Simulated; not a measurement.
**One structure in several materials: (110) film, 2 layers, bare**

Computed with PBE (plane waves to 420 eV, PAW).

Model cells with vacuum, each cut from its own PBE crystal and relaxed in the symmetry of the start; in-plane lattice held, smallest surface cell. Spin was allowed only where a name says so.

No spin-orbit coupling. Gaps are read on each run's k-mesh (4×6×1 for InAs and GaSb, 5×7×1 for GaAs and ZnS, 6×8×1 for BAs and SiC), so they are upper bounds to the full-band gaps, and small differences between materials may come from the mesh.

```csv
material,gap (eV)
BAs (zinc blende),1.17
"SiC (zinc blende, 3C)",2.43
GaAs (zinc blende),1.50
ZnS (zinc blende),2.81
InAs (zinc blende),___
GaSb (zinc blende),___
```

Problem. Some entries are withheld; supply them.

Solution. 
- InAs (zinc blende), gap (eV): 1.53
- GaSb (zinc blende), gap (eV): 0.99
